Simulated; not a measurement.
The reference is a 16-atom supercell of NbC in the rock salt structure (space group Fm-3m, No. 225; a = 4.482 Å) at its relaxed geometry.

Method: r2SCAN, scalar-relativistic without spin-orbit coupling.

One neutral defect a cell, atoms relaxed at fixed cell.

One change was made to it. Results:

```json
[
 {"quantity": "pressure", "base": "0.0 GPa", "after": "6.1 GPa"},
 {"quantity": "largest displacement of a host atom from its site in the perfect cell", "base": "–", "after": "0.15 Å"}
]
```

Question: What was done to the base?
(A) C on a Nb site (antisite), symmetric start
(B) Be on a Nb site, symmetric start
(C) Pb on a C site, symmetric start
(D) H interstitial (started 1.58 Å from the nearest host atom)
(E) Zn on a Nb site, symmetric start

Answer: D, H interstitial (started 1.58 Å from the nearest host atom). For comparison, the pressure in the other runs: Zn on a Nb site, symmetric start gives -0.8 GPa; Be on a Nb site, symmetric start gives -7.1 GPa; C on a Nb site (antisite), symmetric start gives -5.9 GPa; Pb on a C site, symmetric start gives 39.9 GPa.

The cell is small, so the values are those of an ordered compound at a high defect concentration; dilute-limit values will differ. Defects with a symmetric start kept the site's symmetry and may sit on a saddle; the others started slightly shaken. The final runs are not spin-polarised. An odd electron count without spin: Nb8HC8, NbC, Nb7ZnC8, BeNb7C8 and Nb7C9.
